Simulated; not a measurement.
Take TiC in the rock salt structure (space group Fm-3m, No. 225; a = 4.329 Å) as the base.

The other end (x = 1) is TiOs in the rock salt structure (space group Fm-3m, No. 225; a hypothetical phase, not in the database extracts checked): 16.46 Å³/atom, gap zero; this end may not be an ambient phase.

Method: r2SCAN (PAW; 500 eV plane waves; no SOC), earlier PAW set.

The change: a fraction x = 0.5 of the C sites is given to Os, ordered in a cell of 4 atoms (starting symmetry R-3m) and fully relaxed.

Tabulated Pauling electronegativity and covalent radius: C 2.55, 0.76 Å; Os 2.20, 1.44 Å.

Starting cell:

```
CELL_PARAMETERS angstrom
     -2.36919     2.36919     0.00000
     -2.36919     0.00000    -2.36919
     -4.73838    -2.36919     2.36919
ATOMIC_POSITIONS crystal
  Os 0.00000 0.00000 0.00000
  C  0.50000 0.50000 0.50000
  Ti 0.75000 0.75000 0.75000
  Ti 0.25000 0.25000 0.25000
```

Q: What happens to the mixing energy and mean first-shell distances?

A: The mixing energy amounts to -0.35 eV/atom (to 0.01 eV only: unlike meshes or grids) (against an end that may be hypothetical); the mean first-shell distances amounts to C–Ti 2.110 Å (end compound 2.164 Å), Os–Ti 2.697 Å (end compound 2.544 Å).

These are small ordered cells, not random alloys; other orderings at the same x differ. Spin-orbit coupling, missing from the scalar runs, can matter with Os. Stability against distortions was not tested. All final runs are without spin polarisation. Under x(Os) = 0.5, 4 atoms, R-3m the cell changed shape so far that it is another structure.
